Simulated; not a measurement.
Consider HgS in the zinc blende structure (space group F-43m, No. 216).

```
CELL_PARAMETERS angstrom
      0.00000     2.93793     2.93793
      2.93793     0.00000     2.93793
      2.93793     2.93793     0.00000
ATOMIC_POSITIONS crystal
  Hg 0.00000 0.00000 0.00000
  S  0.25000 0.25000 0.25000
```

Cartesian axes are those of the cell as printed.

Computed with plane-wave PAW DFT at the PBEsol level (unnamed code 420 eV), scalar-relativistic without spin-orbit coupling.

It is then changed as follows: a pure shear with ε_xy = ε_yx = 0.0143, atoms relaxed at fixed cell.

**Question.** Predict the new energy relative to the base.

**Answer.** The energy grows by 1.6 meV/atom.

Spin-orbit coupling, missing from the scalar runs, can matter with Hg. The base cell is relaxed; only the changed cell carries an imposed strain. Stability against distortions was not tested. All final runs are without spin polarisation.
